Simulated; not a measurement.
A structure of Ag 3C slid on a slip plane off equilibrium:

```yaml
crystal:
  lattice:
    - [2.93338, 0.00000, 0.00000]
    - [-1.46669, 2.54038, 0.00000]
    - [0.58668, 0.00000, 21.55588]
  atoms:
    - { symbol: Ag, position: [0.00000, 0.00000, 0.00000] }
    - { symbol: Ag, position: [0.31111, 0.66667, 0.11111] }
    - { symbol: Ag, position: [0.62222, 0.33333, 0.22222] }
    - { symbol: Ag, position: [0.93333, 0.00000, 0.33333] }
    - { symbol: Ag, position: [0.24444, 0.66667, 0.44444] }
    - { symbol: Ag, position: [0.55556, 0.33333, 0.55556] }
    - { symbol: Ag, position: [0.86667, 0.00000, 0.66667] }
    - { symbol: Ag, position: [0.17778, 0.66667, 0.77778] }
    - { symbol: Ag, position: [0.48889, 0.33333, 0.88889] }
```

Calculation: PBE (plane waves to 420 eV, PAW). No spin–orbit coupling. Its k-point mesh 21×21×3, Fermi–Dirac width 0.05 eV.

### Question
What forces act on the atoms (eV/Å, in the order given)?

### Answer
| atom | Fx | Fy | Fz |
|---|---|---|---|
| Ag1 | -0.236 | -0.174 | 0.316 |
| Ag2 | 0.005 | -0.001 | 0.009 |
| Ag3 | 0.000 | 0.000 | 0.001 |
| Ag4 | 0.000 | 0.000 | 0.000 |
| Ag5 | 0.000 | 0.000 | 0.000 |
| Ag6 | 0.000 | 0.000 | 0.000 |
| Ag7 | 0.000 | 0.000 | -0.001 |
| Ag8 | -0.005 | 0.001 | -0.009 |
| Ag9 | 0.236 | 0.174 | -0.316 |
